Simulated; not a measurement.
# HfO2: pressure series

Start from HfO2 (space group Pca2_1, No. 29; a = 5.294 Å, b = 5.069 Å, c = 5.101 Å).

Cell and atoms are relaxed at each pressure.

Levels (PAW): PBE (420 eV, no SOC); r2SCAN (500 eV, no spin-orbit coupling).

The base cell above is that of PBE; each level relaxes its own structures.

```csv
case,"shortest interatomic distance, PBE","shortest interatomic distance, r2SCAN"
pressure −2 GPa,2.049 Å,(withheld)
pressure −1 GPa,2.047 Å,2.034 Å
pressure 1.8 GPa,2.042 Å,(withheld)
pressure 4.2 GPa,2.037 Å,(withheld)
pressure 9 GPa,2.027 Å,2.015 Å
pressure 18 GPa,2.010 Å,1.998 Å
pressure 30 GPa,1.990 Å,(withheld)
pressure 45 GPa,1.979 Å,1.969 Å
pressure 60 GPa,1.967 Å,1.958 Å
```

Question: Some entries are withheld; estimate them.

Answer: 
- pressure −2 GPa, shortest interatomic distance, r2SCAN: 2.036 Å
- pressure 1.8 GPa, shortest interatomic distance, r2SCAN: 2.028 Å
- pressure 4.2 GPa, shortest interatomic distance, r2SCAN: 2.024 Å
- pressure 30 GPa, shortest interatomic distance, r2SCAN: 1.979 Å

PBE lies above r2SCAN in every row, by about 0.01 Å. They put the cases in the same order.

Load acts through the strain it causes; cell and atoms are relaxed under it. Stability against distortions was not tested. No other phases were tried under pressure. Along this pressure series the structure jumps between pressure 30 GPa and pressure 45 GPa; cells beyond that are another form of it. This is not the structure that HfO2 has at room temperature and ambient pressure.
